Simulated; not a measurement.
Take HgTe in the zinc blende structure (space group F-43m, No. 216; a = 6.573 Å) as the base. Axes: x, y, z lie along the cube axes.

Method: Kohn–Sham DFT with the r2SCAN functional, run with PAW and 500 eV plane waves, no SOC.

Before the change:

| Quantity | Result |
|---|---|
| Pressure | 0.0 GPa |
| Shortest interatomic distance | 2.846 Å |
| Band gap | zero |

The change: uniaxial strain ε_zz = +3.00 %, all other strain components held at zero; the atoms relax in the strained cell.

### Question
What happens to the pressure, energy relative to the base, shortest interatomic distance and band gap?

### Answer
The pressure (mean of the normal stresses, compression positive) goes from zero to -1.1 GPa; the energy rises by 4.9 meV/atom; the shortest interatomic distance goes up by 0.029 Å (2.846 Å → 2.875 Å); the band gap is still zero.

Spin-orbit coupling, missing from the scalar runs, can matter with Hg and Te. Stability against distortions was not tested. All final runs are without spin polarisation. The zero gap of unstrained HgTe is no artefact of the functional: the real material is a semimetal with an inverted band order.
